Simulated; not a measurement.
```yaml
crystal:
  lattice:
    - [4.07765, 0.00000, 0.00000]
    - [0.00000, 4.07765, 0.00000]
    - [0.00000, 0.00000, 39.69577]
  atoms:
    - { symbol: Be, position: [0.00000, 0.00000, 0.99506] }
    - { symbol: Te, position: [0.50000, 0.00000, 0.03018] }
    - { symbol: Be, position: [0.50000, 0.50000, 0.06524] }
    - { symbol: Te, position: [0.00000, 0.50000, 0.10040] }
    - { symbol: Be, position: [0.00000, 0.00000, 0.13568] }
    - { symbol: Te, position: [0.50000, 0.00000, 0.17033] }
    - { symbol: Zn, position: [0.50000, 0.50000, 0.21222] }
    - { symbol: Se, position: [0.00000, 0.50000, 0.24819] }
    - { symbol: Zn, position: [0.00000, 0.00000, 0.28414] }
    - { symbol: Se, position: [0.50000, 0.00000, 0.31998] }
    - { symbol: Zn, position: [0.50000, 0.50000, 0.35585] }
    - { symbol: Se, position: [0.00000, 0.50000, 0.39169] }
    - { symbol: Zn, position: [0.00000, 0.00000, 0.42756] }
    - { symbol: Se, position: [0.50000, 0.00000, 0.46341] }
    - { symbol: Zn, position: [0.50000, 0.50000, 0.49927] }
    - { symbol: Se, position: [0.00000, 0.50000, 0.53512] }
    - { symbol: Zn, position: [0.00000, 0.00000, 0.57099] }
    - { symbol: Se, position: [0.50000, 0.00000, 0.60684] }
    - { symbol: Zn, position: [0.50000, 0.50000, 0.64270] }
    - { symbol: Se, position: [0.00000, 0.50000, 0.67855] }
    - { symbol: Zn, position: [0.00000, 0.00000, 0.71441] }
    - { symbol: Se, position: [0.50000, 0.00000, 0.75027] }
    - { symbol: Zn, position: [0.50000, 0.50000, 0.78613] }
    - { symbol: Se, position: [0.00000, 0.50000, 0.82199] }
    - { symbol: Zn, position: [0.00000, 0.00000, 0.85784] }
    - { symbol: Se, position: [0.50000, 0.00000, 0.89371] }
    - { symbol: Zn, position: [0.50000, 0.50000, 0.92954] }
    - { symbol: Se, position: [0.00000, 0.50000, 0.96582] }
```

Calculation: PBE (plane waves to 420 eV, PAW). No spin–orbit coupling; with elements this heavy it can move edges by tenths of an eV. Its k-point mesh 6×6×1, Fermi–Dirac width 0.01 eV.

Question: This cell holds two materials in layers. Name them, and give its gap.

Answer: A (001) superlattice of 3 double layers of BeTe and 11 of ZnSe (both in the zinc blende type), in-plane lattice that of Ge; the cell holds Be3Te3Zn11Se11; its two interfaces are unlike, and offsets are their mean.
The strain of bulk BeTe held on this lattice, in plane and along the normal is +1.82 %, then -1.37 %. The strain of bulk ZnSe held on this lattice, in plane and along the normal is +0.59 %, then -0.68 % and the PBE gap of the superlattice over the mesh and listed points off it comes out as 0.89 eV.
